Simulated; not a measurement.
Consider BP in the zinc blende structure (space group F-43m, No. 216).

```yaml
crystal:
  lattice:
    - [0.00000, 2.27418, 2.27418]
    - [2.27418, 0.00000, 2.27418]
    - [2.27418, 2.27418, 0.00000]
  atoms:
    - { symbol: B, position: [0.00000, 0.00000, 0.00000] }
    - { symbol: P, position: [0.25000, 0.25000, 0.25000] }
```

Cartesian axes are those of the cell as printed.

Level of theory: Kohn–Sham DFT with the PBE functional, run with PAW and 420 eV plane waves, no spin-orbit coupling.

Strains are applied to the cell and any free atomic positions relax; under biaxial strain the out-of-plane vector relaxes too.

One change was made to it. Results:

The energy grows by 2.9 meV/atom; the volume per atom falls by 0.18 Å³ to 11.58 Å³.

**Question.** Which change produced these results?
(A) biaxial strain −1.50 %, plane normal [001], relaxed out of plane
(B) biaxial strain −1.00 %, plane normal [001], relaxed out of plane
(C) biaxial strain +1.50 %, plane normal [001], relaxed out of plane

**Answer.** B, biaxial strain −1.00 %, plane normal [001], relaxed out of plane. For comparison, the energy relative to the base in the other runs: biaxial strain +1.50 %, plane normal [001], relaxed out of plane gives +6.1 meV/atom; biaxial strain −1.50 %, plane normal [001], relaxed out of plane gives +6.5 meV/atom.

Stability against distortions was not tested.
